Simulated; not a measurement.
Given:

```yaml
crystal:
  lattice:
    - [3.57459, 0.00000, 0.00000]
    - [-1.78729, 3.09568, 0.00000]
    - [0.00000, 0.00000, 5.63067]
  atoms:
    - { symbol: Zr, position: [0.00000, 0.00000, 0.00000] }
    - { symbol: S, position: [0.66667, 0.33333, 0.73848] }
    - { symbol: S, position: [0.33333, 0.66667, 0.26152] }
```

Calculation: PBEsol+D3BJ with spin-orbit coupling, rigid bands (plane waves, PAW). Condition of this run: uniaxial stress zz = -1 GPa (compression positive) (the target of the relaxation). Geometry: cell and atoms relaxed with PBEsol+d3bj, then loaded as said.

**Question.** Predict the hole conductivity mass (n e² τ/σ) at 300 K, by direction if it differs.

**Answer.** 2.1 (x), 2.1 (y), 0.22 (z) mₑ.

**Question.** What conductivity effective mass do dilute electrons have at 300 K?

**Answer.** 0.43 (x), 0.43 (y), 0.97 (z) mₑ.

**Question.** And the band gap?

**Answer.** 0.38 eV at this level; semilocal functionals usually fall short of the measured gap.

Rigid bands, one relaxation time for all states, no polarons. Geometry: cell and atoms relaxed with PBEsol+D3(BJ).

Computed structure with no diffraction record at hand here (it may be known, metastable or hypothetical): ZrS2 under load (space group P-3m1). PBEsol with a dispersion correction tends to overbind, so the cell can be several per cent short, in bad cases over ten, which usually narrows a gap: ZrS2 under load (space group P-3m1).
